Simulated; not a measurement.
System: interstitial Li in chalcopyrite CuInS2 (charge state +1). Calculation: PBE, PAW (plane waves to 420 eV).

64-site cell at the relaxed PBE lattice, one k-point at (0.250, 0.250, 0.250), smearing 0.05 eV, spin-restricted, no finite-size correction. Static, classical nuclei. PBE gaps are too small, and in this host the defect's levels may merge with the bands. The charge state is imposed; whether it is stable for some Fermi level was not computed. Sites that were not tried may lie lower.

Barriers: single points on a 2×2×2 k-point mesh shifted by half a step at the bands' geometries.

The step: one Li atom jumps by itself. Atoms about the jump, Cartesian Å from the middle of the jump, before and after:

```
atom     x0     y0     z0     x1     y1     z1
----  -----  -----  -----  -----  -----  -----
Li1    0.70   0.55  -0.68  -0.70  -0.55   0.68
S2    -0.71   1.85   0.68  -0.71   1.85   0.66
S3    -0.79  -0.85  -2.10  -0.85  -0.87  -2.07
S4     2.08  -0.78   0.69   2.03  -0.72   0.65
Cu5    0.69   0.54   2.08   0.81   0.66   2.15
Cu6   -2.09   0.57  -0.71  -2.20   0.67  -0.80
In7    0.72  -2.43  -0.73   0.79  -2.40  -0.83
```

Problem. Where do these atoms stand at the saddle point, and how high is it?

Solution. 
```
atom      x      y      z
----  -----  -----  -----
Li1   -0.20  -0.11  -0.04
S2    -0.73   1.94   0.74
S3    -0.76  -0.97  -2.14
S4     2.03  -0.76   0.63
Cu5    0.74   0.57   2.19
Cu6   -2.46   0.95  -0.43
In7    0.81  -2.52  -0.84
```
It lies 0.36 eV above the start and 0.089 eV above the end. The saddle point's order was not checked.
